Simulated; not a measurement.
Input:

```
CELL_PARAMETERS angstrom
      0.00000     3.12609     3.12609
      3.12609     0.00000     3.12609
      3.12609     3.12609     0.00000
ATOMIC_POSITIONS crystal
  Sn 0.00000 0.00000 0.00000
  Sn 0.25000 0.25000 0.25000
```

No spin polarisation.

Method: plane-wave PAW DFT at the r2SCAN level (unnamed code 500 eV), without spin-orbit coupling. Settings: 12×12×12 k-points, 0.05 eV Fermi–Dirac smearing.

**Question.** What gap character does the calculation give?

**Answer.** Indirect, Γ → L.

**Question.** What electron mass does the calculation give?

**Answer.** 1.7 mₑ along k, 0.079 mₑ across (at L).

**Question.** What band gap does the calculation give?

**Answer.** 0.40 eV.

Load acts through the strain it causes; cell and atoms are relaxed under it. Masses are band curvatures over ±0.01 Å⁻¹ around the edge. Along k means along the line from Γ to the band edge. Whether these cells are dynamically stable was not tested. Tin leaves the diamond structure for the denser β-tin near room temperature already at ambient pressure; denser phases were not computed, so this compressed diamond cell is hypothetical. The cell was made from Sn in the diamond structure (space group Fd-3m, No. 227) by this change: pressure 9 GPa.
